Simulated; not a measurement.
BaZrS3 (Pnma): the defect Ba on the Zr site

Computed with PBE, PAW (plane waves to 420 eV). The supercell holds 80 host sites (2×1×2 repeats of a cell of 20 atoms), with a 2×2×2 shifted k-point sampling for the final energies. Site at the start: the Zr site. Charged cells carry a point-charge image correction with potential alignment at far atoms. Dielectric constants: PBE linear response of the host. Host gap at this level: 1.06 eV. Finite-size and sampling errors can reach tenths of an eV here. The semilocal functional narrows the gap, so deep levels can fall outside it. Spin–orbit coupling is left out; it is small for the S 3p and Zr 4d states that form the band edges. Each state is the lowest found from its start.

In at least one state atoms left their starting sites on relaxation (a large move, or an atom on the emptied site), so the name describes the start.

Charges with a result: +1, 0, −1, −2. Others weren't obtained, and one of them could lie lower, also by skipping a charge.

```csv
charge,moment (μB),largest move off a lattice site (Å),image correction with alignment (eV)
+1*,fractional,1.52,–
0,not spin-polarised,1.52,0.00
−1,1.0,1.18,-0.04
−2,not spin-polarised,0.49,-0.03
```

* At this level the carrier isn't localised at the defect: at charge +1 holes occupy the valence band. Such a state is shallow or no state of the defect, and this cell gives it no level.

Transition levels above the valence-band maximum: ε(0/−1) = 1.05 eV; ε(−1/−2) = 0.24 eV. On the lower envelope of the bound states, inside the gap: (0/−2) at 0.64 eV; the others aren't thermodynamic.

Flagged in the runs: a doubtful potential alignment, a host whose relaxation on this sampling wasn't shown to rest, a strain field that reaches the edge of the cell.

All states together cost about 4 core-hours (a rough figure).
